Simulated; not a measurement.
The parent structure is MgB2 (space group P6/mmm, No. 191; relaxed with 0.1 eV smearing).

```
CELL_PARAMETERS angstrom
      3.07531     0.00000     0.00000
     -1.53765     2.66329     0.00000
      0.00000     0.00000     3.52483
ATOMIC_POSITIONS crystal
  Mg 0.00000 0.00000 0.00000
  B  0.33333 0.66667 0.50000
  B  0.66667 0.33333 0.50000
```

Cartesian axes are those of the cell as printed.

All numbers come from PBE (plane waves to 420 eV, PAW, scalar-relativistic without spin-orbit coupling).

Base values:

- Shortest interatomic distance = 1.776 Å

Perturbation: the cell is compressed by 1.09 % along x with no lateral relaxation; the atoms relax in the strained cell.

### Question
Estimate the effect on the stress, shortest interatomic distance and energy relative to the base.

### Answer
The stress (xx, yy, zz, yz, xz, xy; compression positive) comes out as (4.7, 0.7, 0.4, 0.0, 0.0, 0.0) GPa; the shortest interatomic distance shrinks by 0.0114 Å (1.776 Å → 1.764 Å); the energy grows by 1.5 meV/atom.

Whether these cells are dynamically stable was not tested. The final runs are not spin-polarised.

The program is a quantum-chemistry and plane-wave code.
